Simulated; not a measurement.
Response to strain in FePt

Take FePt (space group P4/mmm, No. 123; a = 2.7313 Å, c = 3.7630 Å; ferromagnetic; relaxed with 0.1 eV smearing) as the base. Axes: x, y, z lie along a, b, c of the conventional cell.

Strains are applied to the cell and any free atomic positions relax; under biaxial strain the out-of-plane vector relaxes too.

Method: PBE, PAW, cutoff 420 eV, no spin-orbit coupling.

Notes on the quantities. pressure: mean of the normal stresses, compression positive.

```csv
change,largest site moment,volume per atom,space group,pressure
base,2.99 μB,14.04 Å³,P4/mmm (No. 123),0.0 GPa
"biaxial strain −2.46 %, plane normal [001], relaxed out of plane",?,?,P4/mmm (No. 123),?
"biaxial strain +1.63 %, plane normal [001], relaxed out of plane",3.04 μB,14.25 Å³,P4/mmm (No. 123),-2.7 GPa
"biaxial strain +3.12 %, plane normal [001], relaxed out of plane",3.07 μB,14.43 Å³,P4/mmm (No. 123),-4.7 GPa
isotropic strain −2.60 %,2.82 μB,12.97 Å³,P4/mmm (No. 123),19.2 GPa
isotropic strain +0.28 %,3.00 μB,14.15 Å³,P4/mmm (No. 123),-1.6 GPa
isotropic strain +1.18 %,3.05 μB,14.54 Å³,P4/mmm (No. 123),-6.4 GPa
uniaxial strain ε_yy = +2.56 %,3.04 μB,14.39 Å³,Pmmm (No. 47),-4.6 GPa
tensor shear ε_yz = +2.97 %,2.98 μB,14.02 Å³,P2/m (No. 10),0.9 GPa
tensor shear ε_xz = +0.96 %,2.99 μB,14.03 Å³,P2/m (No. 10),0.1 GPa
```

Task: What belongs in the blanks?

Result: 
- biaxial strain −2.46 %, plane normal [001], relaxed out of plane, largest site moment: 2.91 μB
- biaxial strain −2.46 %, plane normal [001], relaxed out of plane, volume per atom: 13.68 Å³
- biaxial strain −2.46 %, plane normal [001], relaxed out of plane, pressure: 5.7 GPa

The magnetic state is the one reached from the starting moments; the real material's order can differ, and small cells can't hold many antiferromagnetic ones. No phonon test of stability was made.
